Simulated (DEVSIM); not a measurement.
Device: TiN/AlN/p-Si capacitor, at 300 K.

| layer (left to right) | material | thickness (nm) | Na (cm⁻³) |
|---|---|---|---|
| 1 | AlN | 29.0 | - |
| 2 | Si | 6100 | 8.9e15 |

Metal gate on the left, work function 4.7 eV. Fixed charge at the semiconductor interface -1.7e11 cm⁻² (in units of +e); no interface traps.

This is a model device: material constants are rounded textbook-type values typed into the input, and sizes, dopings and lifetimes were drawn at random. Values at 300 K; Nc and Nv go as T^1.5, mobilities as T to minus their exponent, the gap by Varshni's rule with the affinity fixed.

```
parameter         AlN        Si
----------------  ---  --------
gap (eV)          6.1     1.124
affinity (eV)     1.9      4.05
permittivity      8.5      11.7
Nc (cm⁻³)           -   2.86e19
Nv (cm⁻³)           -    3.1e19
Varshni α (eV/K)    -  0.000473
Varshni β (K)       -       636
```

DEVSIM, 1D Poisson equation in equilibrium, Boltzmann statistics, complete ionisation; no quantum confinement or tunnelling. Metal contacts follow the ideal Schottky-Mott rule: no Fermi-level pinning, no interface dipoles.

The temperature was swept, all else fixed.

| temperature (K) | threshold voltage (band bending 2φF) (V) | flat-band voltage (V) | minimum of the low-frequency capacitance (μF/cm²) |
|---|---|---|---|
| 250 | 0.77 | -0.21 | 0.0300 |
| 300 | 0.72 | -0.16 | 0.0320 |
| 350 | 0.67 | -0.10 | 0.0358 |
| 400 | 0.61 | -0.05 | 0.0398 |
| 450 | 0.55 | 0.01 | 0.0468 |
| 500 | 0.49 | 0.07 | 0.0573 |

From the first row to the last the threshold voltage (band bending 2φF) goes from 0.77 to 0.49. From the first row to the last the flat-band voltage goes from -0.21 to 0.07.
